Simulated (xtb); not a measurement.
xtb 6.7.1, GFN2-xTB: V(NH)(NEt2)2(Me) (CC[N](CC)[V]([CH3])(=[NH])[N](CC)CC), 37 atoms. The geometry is a generated start, not checked to be a minimum at this level.

* **method**: GFN2-xTB
* **--acc**: 1 (default)
* **--etemp (K)**: 300 (default)
* **detailed input (--input)**: none: ANC optimiser, Lindh (1995) Hessian, microcycle=20, maxdispl=1.0, hlow=0.01 (default)
* **basis functions**: 82
* **valence electrons**: 80

Charge 0 and multiplicity 1 are set for this test and not shown to be the ground state.

The structure is relaxed from this start with --opt LEVEL for the levels crude, sloppy, loose, lax, normal, tight, vtight, extreme, once each. Up to the end of the extreme run atoms move by at most 3.6 Å along an axis.

**Question.** Which level is enough to come within 20 meV of the tightest end point?

**Answer.** lax: 129 cycles against 180, ending 3.4 meV above.

| level | cycles | energy above the extreme run (meV) | gradient norm (eV/Å) |
|---|---|---|---|
| crude | 1 | 410 | 0.14 |
| sloppy | 1 | 410 | 0.14 |
| loose | 1 | 410 | 0.14 |
| lax | 129 | 3.4 | 0.062 |
| normal | 140 | 0.80 | 0.024 |
| tight | 145 | 0.54 | 0.012 |
| vtight | 178 | under 0.01 | 0.00097 |
| extreme | 180 | — | 0.00087 |
